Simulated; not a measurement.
**SnTe: point defects**

Start from an 8-atom supercell of SnTe in the rock salt structure (space group Fm-3m, No. 225; a = 6.2889 Å) at its relaxed geometry.

One neutral defect a cell, atoms relaxed at fixed cell.

The values are results of PBEsol, no spin-orbit coupling, earlier PAW set, not measurements.

```csv
change,largest displacement of a host atom from its site in the perfect cell,pressure
perfect supercell,–,0.0 GPa
Sn vacancy,0.82 Å,-1.4 GPa
O on a Te site,___,___
"C on a Te site, symmetric start",0.00 Å,-4.3 GPa
```

Q: Some entries are withheld; estimate them.

A: 
- O on a Te site, largest displacement of a host atom from its site in the perfect cell: 1.12 Å
- O on a Te site, pressure: -0.4 GPa

SnTe itself is non-magnetic. The cell with C on a Te site holds a moment of about 0.9 μB; other spin states of the defects were not ruled out. The cell is small, so the values are those of an ordered compound at a high defect concentration; dilute-limit values will differ. C on a Te site kept the site's symmetry, which in this small cell holds every atom in place: its 0.00 Å is forced, not a sign that C leaves its neighbours undisturbed, and it may sit on a saddle. The other defects started slightly shaken. Seeded moments were not kept for Sn vacancy and O on a Te site.
